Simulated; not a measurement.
For NbSi2 (P6₂22, No. 180), LDA (PAW) gives:

```
Property                   Result
-------------------  ------------
lattice parameter a       4.745 Å
lattice parameter c       6.534 Å
cohesive energy      7.01 eV/atom
```

### Question
What does r²SCAN+rVV10 (PAW) give for the same quantities?

### Answer

- lattice constant a: 4.787 Å (rises by 0.9 %)
- lattice parameter c: 6.573 Å (grows by 0.6 %)
- cohesive energy: 6.03 eV/atom (falls by 0.98 eV/atom)

Changes are worked out from the printed values. The cohesive energies refer to free atoms in different spin states: the Nb atom has 5 unpaired electrons under LDA (as the real atom does in its ground state) but 3 under r²SCAN+rVV10, so part of the change in cohesive energy may come from the atom.

Unless a cell is named, each level is at its own relaxed cell (LDA 14.16, r²SCAN+rVV10 14.50 Å³/atom).

The program's density-functional and Hartree–Fock values are scalar-relativistic unless marked +SOC, with PAW data made under PBE.
